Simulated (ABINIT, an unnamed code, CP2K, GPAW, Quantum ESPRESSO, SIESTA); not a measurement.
# TlBi₂ (P6/mmm, 3 atoms in the cell) computed with different codes at matched settings

Self-consistent single point.

```yaml
crystal:
  lattice:
    - [5.70866, 0.00000, 0.00000]
    - [-2.85433, 4.94384, 0.00000]
    - [0.00000, 0.00000, 3.39376]
  atoms:
    - { symbol: Tl, position: [0.00000, 0.00000, 0.00000] }
    - { symbol: Bi, position: [0.66667, 0.33333, 0.50000] }
    - { symbol: Bi, position: [0.33333, 0.66667, 0.50000] }
```

All programs got the same cell, k-point mesh and kind of occupations (in the unnamed code's words: kpoints.mp_grid.grid = 6 6 8; scf.occupations.method = gaussian; scf.occupations.width = 0.01 Ry); potentials, basis and cutoffs are each program's usual ones.

```
code                                                                                                                                 model  pressure (GPa)  k-points       cutoff
----------------  ------------------------------------------------------------------------------------------------------------------------  --------------  --------  -----------
CP2K                                                  LDA (Pade form), GPW, DZVP-MOLOPT-SR-GTH basis, GTH-PADE potentials (GTH_POTENTIALS)           -2.64       148  grid 500 Ry
ABINIT                                                                                                  LDA (PW92), PAW (JTH v2.0 LDA PAW)           -3.67        35        40 Ry
SIESTA            LDA PW92, numerical atomic orbitals TZP, PseudoDojo LDA standard norm-conserving potentials (rewritten from UPF to PSML)           -3.21       168  grid 400 Ry
unnamed                                                                                                LDA (PW92), PAW files made with PBE           -3.25        35      30.9 Ry
Quantum ESPRESSO                                                    LDA (PW92), PseudoDojo standard norm-conserving (LDA) pseudopotentials           -3.33        35        70 Ry
GPAW                                                                         LDA (Perdew-Wang 92), GPAW PAW datasets LDA (gpaw-data 1.0.1)           -3.41        35       600 eV
```

The spread over the programs that give each value: pressure within 1.03 GPa.

The starting cell comes from a database of computed structures (which also holds hypothetical and non-ambient phases and stackings), without a prior relaxation at this level. On the unnamed code's run: Spin-orbit coupling is off. In the base run, with a pressure of about -3 GPa the cell is away from its equilibrium volume at this level.

### Question
Why do the programs differ, and what cannot be compared?

### Answer
Differences of this kind can come from the potentials, where these differ, and from what each basis and cutoff leave unconverged. The valence holds different numbers of electrons (CP2K 23, ABINIT 43, SIESTA 43, the unnamed code 43, Quantum ESPRESSO 43, GPAW 43). The zero of total energies and Fermi levels follows the potentials and each program's conventions, so they are not compared here. CP2K and SIESTA use small atom-centred bases, whose incompleteness enters pressures, forces and empty levels differently from a plane-wave cutoff. The unnamed code's pressure is given at a fixed set of plane waves, as the other plane-wave codes print theirs. The smearing widths are practically the same (0.01 Ry), so they do not explain the spread. The programs reduce the same mesh by symmetry to different extents, which changes the work and not the result.

Left out of this page: Elk and FLEUR (not drawn, or without a comparable value).

Keys are those of the unnamed code.
